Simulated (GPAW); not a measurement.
Density of states of a (111) slab of W (cut from a parent of space group no. 229; 6 atoms in the cell).

```yaml
crystal:
  lattice:
    - [4.41626, 0.00000, 0.00000]
    - [2.20813, 3.82459, 0.00000]
    - [0.00000, 0.00000, 18.57600]
  atoms:
    - { symbol: W, position: [0.75000, 0.75000, 0.42610] }
    - { symbol: W, position: [0.41667, 0.41667, 0.37683] }
    - { symbol: W, position: [0.41667, 0.41667, 0.52463] }
    - { symbol: W, position: [0.08333, 0.08333, 0.47537] }
    - { symbol: W, position: [0.08333, 0.08333, 0.62317] }
    - { symbol: W, position: [0.75000, 0.75000, 0.57390] }
```

Computed with PBE, GPAW PAW datasets PBE (gpaw-data 1.0.1) (plane waves; GPAW).

SCF settings: mode = pw; ecut = 550 eV; xc = PBE; kpts = 5 5 1; mesh shift (steps) = 0 0 0; occupations.name = methfessel-paxton; occupations.width = 0.2 eV; occupations.order = 1; nbands = -14; convergence.density = 1e-05 e/electron; symmetry.symmorphic = false; symmetry.tolerance = 0.0005; poissonsolver = dipolelayer xy; maxiter = 150. Keys of the DOS step: dos_kpts = 5 5 1; dos_width = 0.2 eV.

The starting cell comes from a database of computed structures (which also holds hypothetical and non-ambient phases and stackings), without a prior relaxation at this level. The slab is cut from that crystal, and its faces are unrelaxed. Its lattice was rescaled in the plane by a random factor within 2.5 % of one. Spin-orbit coupling is off. Spin polarisation is off.

Total DOS (both spins), as means of the tabulated values in each energy bin; the zero is the program's Fermi level or highest filled level, and the curve is cut to this window:

(E (eV), states/eV/cell): (-7.75, 0.59); (-7.25, 0.40); (-6.75, 0.57); (-6.25, 1.14); (-5.75, 0.34); (-5.25, 3.16); (-4.75, 5.81); (-4.25, 4.15); (-3.75, 5.28); (-3.25, 3.95); (-2.75, 7.70); (-2.25, 9.40); (-1.75, 8.13); (-1.25, 6.28); (-0.75, 6.29); (-0.25, 7.62); (0.25, 6.47); (0.75, 2.58)

Around zero the curve holds about 8.9 states/eV/cell. The 5 × 5 × 1 mesh has only five distinct k-points, which is coarse for a metal's density of states: this value and the bin-to-bin peaks and dips partly reflect the sampling, and can change on a denser mesh.
